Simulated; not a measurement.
**A computed series for K2Sn2O3: response to strain**

Consider K2Sn2O3 (space group R-3m, No. 166; a = 6.0216 Å, c = 14.0887 Å (hexagonal axes)). Axes: x lies along a and z along c of the hexagonal cell.

Strains are applied to the cell and any free atomic positions relax; under biaxial strain the out-of-plane vector relaxes too; under stress the whole cell relaxes.

Method: PBEsol, no SOC.

Notes on the quantities. energy relative to the base: free energy F; pressure: mean of the normal stresses, compression positive.

```csv
variant,volume per atom,energy relative to the base,band gap,width of the top valence band,pressure
base,21.07 Å³,0 meV/atom,0.98 eV,1.81 eV,-0.01 GPa
"biaxial strain −2.09 %, plane normal [001], relaxed out of plane",20.29 Å³,+6.3 meV/atom,0.87 eV,1.91 eV,1.58 GPa
isotropic strain −2.50 %,19.53 Å³,+13 meV/atom,0.73 eV,1.98 eV,2.85 GPa
isotropic strain −2.47 %,19.54 Å³,+12 meV/atom,0.73 eV,1.97 eV,2.81 GPa
"uniaxial stress, 5 GPa compression along z",19.91 Å³,+19 meV/atom,0.77 eV,1.87 eV,–
```

Beyond what the load breaks, stability against distortions was not tested.
